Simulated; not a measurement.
The reference is KI in the rock salt structure (space group Fm-3m, No. 225; a = 7.0056 Å). Axes: x, y, z lie along the cube axes.

Computed with an electronic-structure code, PBEsol, PAW, cutoff 420 eV, no spin-orbit coupling.

Strains are applied to the cell and any free atomic positions relax; under biaxial strain the out-of-plane vector relaxes too.

One change was made to it. Results:

```tsv
quantity	base	after
energy relative to the base (free energy F)	0 meV/atom	+6.2 meV/atom
valley order (the lowest conduction-band minima on the path, energy above the VBM, named in the base's zone)	Γ 3.87 eV; X along ⟨100⟩ 4.79 eV	Γ 3.97 eV; X along [100] 4.69 eV; X along [001] 4.71 eV
```

Problem. Which change produced these results?
(A) biaxial strain −1.00 %, plane normal [001], relaxed out of plane
(B) biaxial strain +1.00 %, plane normal [001], relaxed out of plane
(C) biaxial strain +1.50 %, plane normal [001], relaxed out of plane
(D) biaxial strain +2.50 %, plane normal [001], relaxed out of plane
(E) biaxial strain −2.50 %, plane normal [001], relaxed out of plane

Solution. E, biaxial strain −2.50 %, plane normal [001], relaxed out of plane. For comparison, the valley order in the other runs: biaxial strain +2.50 %, plane normal [001], relaxed out of plane gives Γ 3.78 eV; X along [001] 4.85 eV; X along [100] 4.88 eV; biaxial strain +1.50 %, plane normal [001], relaxed out of plane gives Γ 3.81 eV; X along [001] 4.83 eV; X along [100] 4.84 eV; biaxial strain −1.00 %, plane normal [001], relaxed out of plane gives Γ 3.91 eV; X along [100] 4.75 eV; X along [001] 4.76 eV; biaxial strain +1.00 %, plane normal [001], relaxed out of plane gives Γ 3.83 eV; X along [001] 4.82 eV; X along [100] 4.83 eV.

With I present, leaving out spin-orbit coupling can change the band edges. The levels and masses belong to the bands next to the band gap. No phonon test of stability was made.
